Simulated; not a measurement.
Consider a 16-atom cell of (Al,Y)N started in the wurtzite structure, site fractions Al 0.875, Y 0.125, short-range order -0.14 among the nearest mixed sites (0 is random, a negative value favours unlike neighbours), space group Pm at the end. Its start:

```xyz
16
Lattice="6.4484 0.0000 0.0000 0.0000 5.5607 0.0033 0.0000 0.0031 5.0956" Properties=species:S:1:pos:R:3 pbc="T T T"
Al     0.0000     1.7570     0.0058
Al     3.2242     1.8875    -0.0311
Al     1.6698     4.6695     0.0139
Al     4.7786     4.6695     0.0139
Al     1.6810     0.9186     2.5117
Al     4.7673     0.9186     2.5117
Al     3.2242     3.7461     2.5235
Y      0.0000     3.6902     2.4872
N      0.0000     1.5387     1.8846
N      3.2242     1.9253     1.9018
N      1.8086     4.7436     1.8763
N      4.6398     4.7436     1.8763
N      1.6408     0.9432     4.4433
N      4.8075     0.9432     4.4433
N      3.2242     3.7147     4.4433
N      0.0000     3.6979     4.8311
```

Computed with PBE (plane waves to 420 eV, PAW). No spin–orbit coupling; PBE gaps are too small against experiment. Its k-point mesh 3×4×4, Fermi–Dirac width 0.01 eV.

Predict the alloy's volume, bond lengths and gap.


| Property | Value |
|---|---|
| volume per atom | 11.45 Å³ |
| Al–N bonds (within 1.22 times the sum of covalent radii) | 1.921 Å on average, from 1.850 to 1.964 (28) |
| N–Y bonds (within 1.22 times the sum of covalent radii) | 2.333 Å on average, from 2.173 to 2.764 (5) |
| PBE gap over the mesh and listed points off it | 3.21 eV |
